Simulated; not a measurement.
A structure of MoTe2 on HfS2 (HfS2 octahedral (1T); MoTe2 trigonal-prismatic (1H); facing atoms over hollows or bridges; layers strained to one cell) off equilibrium:

```yaml
crystal:
  lattice:
    - [3.61773, 0.00000, 0.00000]
    - [-1.80887, 3.13305, 0.00000]
    - [0.00000, 0.00000, 27.62000]
  atoms:
    - { symbol: S, position: [0.66667, 0.33333, 0.32585] }
    - { symbol: Hf, position: [0.00000, 0.00000, 0.37835] }
    - { symbol: S, position: [0.33333, 0.66667, 0.43085] }
    - { symbol: Te, position: [0.66667, 0.33333, 0.54308] }
    - { symbol: Mo, position: [0.33333, 0.66667, 0.60862] }
    - { symbol: Te, position: [0.66667, 0.33333, 0.67415] }
```

Calculation: PBE (plane waves to 420 eV, PAW). Scalar-relativistic, without spin–orbit coupling; the runs are not spin-polarised. Its k-point mesh 9×9×1, Fermi–Dirac width 0.01 eV. A dipole correction is on.

Task: What forces act on the atoms (eV/Å, in the order given)?

Result: 
```
atom     Fx     Fy      Fz
----  -----  -----  ------
S1    0.000  0.000  -0.139
Hf2   0.000  0.000  -0.127
S3    0.000  0.000   0.090
Te4   0.000  0.000   0.451
Mo5   0.000  0.000   0.039
Te6   0.000  0.000  -0.314
```
